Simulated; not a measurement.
Start from ZrSe2 in the CdI2 type structure (space group P-3m1, No. 164; a = 3.660 Å, c = 5.841 Å; layered, stacked along the Cartesian z axis; relaxed with 0.1 eV smearing). Axes: x lies along a and z along c of the hexagonal cell.

Structures relaxed with plane-wave PAW DFT at the PBEsol-D3(BJ) level (unnamed code 420 eV), no SOC.

Base:

Simulated powder pattern, Co Kα, λ = 1.79026 Å (kinematic, ideal powder, no thermal factors, no anomalous dispersion; the 10 strongest lines at most, above 2 %, up to 2θ = 90°):

| 2θ (°) | I/Imax (%) | hkl |
|---|---|---|
| 17.63 | 17 | (001) |
| 37.49 | 100 | (011) |
| 49.26 | 47 | (102) |
| 54.74 | 5.2 | (003) |
| 58.57 | 30 | (110) |
| 65.31 | 12 | (103) |
| 71.64 | 15 | (201) |
| 75.61 | 3.7 | (004) |
| 79.98 | 12 | (022) |
| 84.33 | 9.6 | (113) |

The change: tensile biaxial strain of 1.00 % in the plane normal to [001], as in epitaxy on a mismatched substrate; the out-of-plane cell vector and the atoms relax.

How do the reflections move or split?


Simulated powder pattern, Co Kα, λ = 1.79026 Å (kinematic, ideal powder, no thermal factors, no anomalous dispersion; the 10 strongest lines at most, above 2 %, up to 2θ = 90°):

```
2θ (°)  d (Å)  I/Imax (%)    hkl
------  -----  ----------  -----
17.70   5.818          17  (001)
37.22   2.805         100  (011)
49.14   2.153          47  (102)
54.98   1.939         4.8  (003)
57.94   1.848          30  (110)
61.09   1.761         3.9  (111)
65.33   1.659          13  (103)
70.91   1.543          16  (201)
79.33   1.402          12  (022)
83.99   1.338         9.0  (113)
```

The indices refer to the base's conventional cell; one index is shown for lines that coincide.

No phonon test of stability was made. All final runs are without spin polarisation.
